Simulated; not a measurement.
Consider WS2 in the 2H-MoS2 type structure (space group P6_3/mmc, No. 194; a = 3.1543 Å, c = 12.1409 Å; layered, stacked along the Cartesian z axis).

Level of theory: PBE-D3(BJ)/PAW, no spin-orbit coupling, earlier PAW set.

Base values:

- Volume per atom = 17.44 Å³

It is then changed as follows: the layers are restacked (one layer a cell, next layer not shifted, start P-6m2; a/√3 is a third of the long diagonal of a hexagonal layer's cell, and shifts in brackets are in units of the in-plane vectors) and relaxed.

Starting cell:

```
CELL_PARAMETERS angstrom
     -1.57715    -2.73170     0.00000
     -1.57715     2.73170     0.00000
      0.00000     0.00000    -6.07043
ATOMIC_POSITIONS crystal
  S  0.66667 0.33333 0.00000
  W  0.33333 0.66667 0.74060
  S  0.66667 0.33333 0.48120
```

Q: What does the calculation give for the gap character after the change?

A: The gap character (in this cell's own zone, which can be folded) is indirect, A → k = (0.167, 0.167, 0) in the run's primitive reciprocal basis.

Q: What does the calculation give for the volume per atom after the change?

A: The volume per atom goes up by 1.68 Å³ (17.44 Å³ → 19.12 Å³).

Q: What does the calculation give for the energy relative to the base after the change?

A: The energy increases by 33 meV/atom.

Spin-orbit coupling, missing from the scalar runs, can matter with W. Whether these cells are dynamically stable was not tested. Labels are those of the standard path for the cell's own space group.
